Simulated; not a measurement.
# A computed series for LiCl: response to strain

The reference is LiCl in the rock salt structure (space group Fm-3m, No. 225; a = 5.064 Å). Axes: x, y, z lie along the cube axes.

Strains are applied to the cell and any free atomic positions relax.

Level of theory: PBEsol, scalar-relativistic without spin-orbit coupling.

Notes on the quantities. energy relative to the base: free energy F.

| uniaxial strain ε_zz (%) | energy relative to the base (meV/atom) |
|---|---|
| -3 | 3.3 |
| -2.5 | 2.2 |
| -2 | ? |
| -1.5 | 0.8 |
| -1 | 0.3 |
| -0.5 | 0.1 |
| 0 | 0.0 |

Q: Fit ΔE = Aε² + Bε³ (ε in %) to the rows shown and predict the withheld row.

A: Least squares on the printed values gives A = 0.311 and B = -0.018 meV/atom (largest residual 0.0 meV/atom); this predicts 1.4 meV/atom, and the run gives 1.4 meV/atom, in agreement.

Whether these cells are dynamically stable was not tested.
